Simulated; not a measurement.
Subject: the energy of configuration A over configuration B. The value is E(A) − E(B).

Cell A: a supercell of 16 sites of Fe (bcc, Im-3m) with Mn on a Fe site (8 Fe at 2.45 Å); spin state with PBE: moments up on 15 and down on 1 atoms, net moment 31.3 μB a cell, k-point mesh 8×8×8.
```yaml
crystal:
  lattice:
    - [5.66368, 0.00000, 0.00000]
    - [0.00000, 5.66368, 0.00000]
    - [0.00000, 0.00000, 5.66368]
  atoms:
    - { symbol: Mn, position: [0.00000, 0.00000, 0.00000] }
    - { symbol: Fe, position: [0.25000, 0.25000, 0.25000] }
    - { symbol: Fe, position: [0.00000, 0.00000, 0.50000] }
    - { symbol: Fe, position: [0.25000, 0.25000, 0.75000] }
    - { symbol: Fe, position: [0.00000, 0.50000, 0.00000] }
    - { symbol: Fe, position: [0.25000, 0.75000, 0.25000] }
    - { symbol: Fe, position: [0.00000, 0.50000, 0.50000] }
    - { symbol: Fe, position: [0.25000, 0.75000, 0.75000] }
    - { symbol: Fe, position: [0.50000, 0.00000, 0.00000] }
    - { symbol: Fe, position: [0.75000, 0.25000, 0.25000] }
    - { symbol: Fe, position: [0.50000, 0.00000, 0.50000] }
    - { symbol: Fe, position: [0.75000, 0.25000, 0.75000] }
    - { symbol: Fe, position: [0.50000, 0.50000, 0.00000] }
    - { symbol: Fe, position: [0.75000, 0.75000, 0.25000] }
    - { symbol: Fe, position: [0.50000, 0.50000, 0.50000] }
    - { symbol: Fe, position: [0.75000, 0.75000, 0.75000] }
```
Directions of the spins with PBE, in the order of the atoms (0 for none): - + + + + + + + + + + + + + + +.

Cell B: a supercell of 16 sites of Fe (bcc, Im-3m) with Mn on a Fe site (8 Fe at 2.44 Å); spin state with PBE: parallel moments, net moment 33.3 μB a cell, k-point mesh 8×8×8.
```yaml
crystal:
  lattice:
    - [5.66368, 0.00000, 0.00000]
    - [0.00000, 5.66368, 0.00000]
    - [0.00000, 0.00000, 5.66368]
  atoms:
    - { symbol: Mn, position: [0.00000, 0.00000, 0.00000] }
    - { symbol: Fe, position: [0.24864, 0.24864, 0.24864] }
    - { symbol: Fe, position: [0.00000, 0.00000, 0.50000] }
    - { symbol: Fe, position: [0.24864, 0.24864, 0.75136] }
    - { symbol: Fe, position: [0.00000, 0.50000, 0.00000] }
    - { symbol: Fe, position: [0.24864, 0.75136, 0.24864] }
    - { symbol: Fe, position: [0.00000, 0.50000, 0.50000] }
    - { symbol: Fe, position: [0.24864, 0.75136, 0.75136] }
    - { symbol: Fe, position: [0.50000, 0.00000, 0.00000] }
    - { symbol: Fe, position: [0.75136, 0.24864, 0.24864] }
    - { symbol: Fe, position: [0.50000, 0.00000, 0.50000] }
    - { symbol: Fe, position: [0.75136, 0.24864, 0.75136] }
    - { symbol: Fe, position: [0.50000, 0.50000, 0.00000] }
    - { symbol: Fe, position: [0.75136, 0.75136, 0.24864] }
    - { symbol: Fe, position: [0.50000, 0.50000, 0.50000] }
    - { symbol: Fe, position: [0.75136, 0.75136, 0.75136] }
```

Computed with an electronic-structure code (plane waves, PAW), the program's default PAW set, cutoff 420 eV. The structures are at rest with PBE, within the held lattices. Neutral cells; Fermi-Dirac smearing of at most 0.10 eV in the solids, energies taken to zero width. A dispersion term (D3(BJ), or D4 for r2SCAN) was computed beside these levels and is taken off wherever the name lacks it. No zero-point or thermal terms. Cells are local rest points, mostly with their start's symmetry. Spin states are those reached from the starting moments, not proven ground states. No correction for cell size. Cell A has symmetry Pm-3m and got no random move, so less symmetric positions, which may lie lower, weren't tried. Cell B has symmetry Pm-3m and got no random move, so less symmetric positions, which may lie lower, weren't tried.

Problem. Estimate the value that PBE returns for this input.

Solution. 0.05 eV for A less B, too close to call.

The program is a code for electronic structure.
